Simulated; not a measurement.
TiAl (P4/mmm); conventional cell a = b = 2.822 Å, c = 4.080 Å, α = β = γ = 90.00°.

The run noted for the phonons of one of its strained cells that some bands missed the eigensolver's tolerance.

Problem. By how much do the lattice constants and the volume change from 300 K to 475 K (quasi-harmonic lattice dynamics, DFT at the PBE level), and how far does the bulk modulus soften?

Solution. a by 0.26 %, c by 0.05 %, the volume by 0.58 %; B_T goes from 109 to 106 GPa. Whether this phase is the stable one at each condition was not tested.
